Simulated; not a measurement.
Start of a relaxation of (Zr,Nb)C alloy cell NbZrC2 (rock salt start), prepared with a machine-learned potential:

```yaml
crystal:
  lattice:
    - [-0.00056, 4.60827, 4.60786]
    - [4.60827, -0.00056, 4.60786]
    - [4.60771, 4.60771, 0.00000]
  atoms:
    - { symbol: Zr, position: [0.00000, 0.00000, 0.00000] }
    - { symbol: Nb, position: [0.00000, 0.00000, 0.50000] }
    - { symbol: Zr, position: [0.00000, 0.50000, 0.00000] }
    - { symbol: Zr, position: [0.00000, 0.50000, 0.50000] }
    - { symbol: Nb, position: [0.50000, 0.00000, 0.00000] }
    - { symbol: Nb, position: [0.50000, 0.00000, 0.50000] }
    - { symbol: Nb, position: [0.50000, 0.50000, 0.00000] }
    - { symbol: Zr, position: [0.50000, 0.50000, 0.50000] }
    - { symbol: C, position: [0.25716, 0.24284, 0.25000] }
    - { symbol: C, position: [0.25752, 0.24248, 0.75000] }
    - { symbol: C, position: [0.25351, 0.75351, 0.24649] }
    - { symbol: C, position: [0.25351, 0.75351, 0.74649] }
    - { symbol: C, position: [0.74649, 0.24649, 0.25351] }
    - { symbol: C, position: [0.74649, 0.24649, 0.75351] }
    - { symbol: C, position: [0.74248, 0.75752, 0.25000] }
    - { symbol: C, position: [0.74284, 0.75716, 0.75000] }
```

All values below come from PBE (plane waves to 420 eV, PAW). No spin–orbit coupling; the runs are not spin-polarised. Its k-point mesh 5×5×5, Fermi–Dirac width 0.05 eV.

Held fixed: nothing of the cell; free forces relaxed under 0.03 eV/Å.

Problem. What does it relax into, and how much energy is released?

Solution. The energy falls by 0.023 eV, and the end has space group Imma, which the start had and the run cannot lower.

```yaml
crystal:
  lattice:
    - [-0.00391, 4.58875, 4.59352]
    - [4.58875, -0.00391, 4.59352]
    - [4.58484, 4.58484, 0.00000]
  atoms:
    - { symbol: Zr, position: [0.00000, 0.00000, 0.00000] }
    - { symbol: Nb, position: [0.00000, 0.00000, 0.50000] }
    - { symbol: Zr, position: [0.00000, 0.50000, 0.00000] }
    - { symbol: Zr, position: [0.00000, 0.50000, 0.50000] }
    - { symbol: Nb, position: [0.50000, 0.00000, 0.00000] }
    - { symbol: Nb, position: [0.50000, 0.00000, 0.50000] }
    - { symbol: Nb, position: [0.50000, 0.50000, 0.00000] }
    - { symbol: Zr, position: [0.50000, 0.50000, 0.50000] }
    - { symbol: C, position: [0.25729, 0.24271, 0.25000] }
    - { symbol: C, position: [0.25868, 0.24132, 0.75000] }
    - { symbol: C, position: [0.25401, 0.75401, 0.24599] }
    - { symbol: C, position: [0.25401, 0.75401, 0.74599] }
    - { symbol: C, position: [0.74599, 0.24599, 0.25401] }
    - { symbol: C, position: [0.74599, 0.24599, 0.75401] }
    - { symbol: C, position: [0.74132, 0.75868, 0.25000] }
    - { symbol: C, position: [0.74271, 0.75729, 0.75000] }
```
